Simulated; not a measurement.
Take FeB$_{4}$ (space group Pnnm, No. 58) as the base.

```
FeB4
1.0
    4.46513     0.00000     0.00000
    0.00000     5.26065     0.00000
    0.00000     0.00000     2.98871
Fe B
2 8
Direct
  0.50000   0.00000   0.00000
  0.00000   0.50000   0.50000
  0.16169   0.87350   0.50000
  0.83831   0.12650   0.50000
  0.66169   0.62650   0.00000
  0.33831   0.37350   0.00000
  0.74957   0.81250   0.50000
  0.25043   0.18750   0.50000
  0.24957   0.68750   0.00000
  0.75043   0.31250   0.00000
```

Level of theory: PBEsol, without spin-orbit coupling.

One change was made to it. Results:

| quantity | base | after |
|---|---|---|
| density | 4.69 g/cm³ | 4.67 g/cm³ |
| shortest interatomic distance | 3.210 bohr | 3.212 bohr |
| band gap | zero | zero |

### Question
Which of these changes matches the shifts?
A. P = 7.5 GPa
B. P = −1 GPa
C. P = 3 GPa

### Answer
B, P = −1 GPa. For comparison, the density in the other runs: P = 3 GPa gives 4.74 g/cm³; P = 7.5 GPa gives 4.81 g/cm³.

The k-mesh was thinned below the usual density for a cell of low symmetry. No symmetry-breaking start was tried, so stability is untested. In one run the seeded moments were lost during the SCF. No spin polarisation for FeB4.
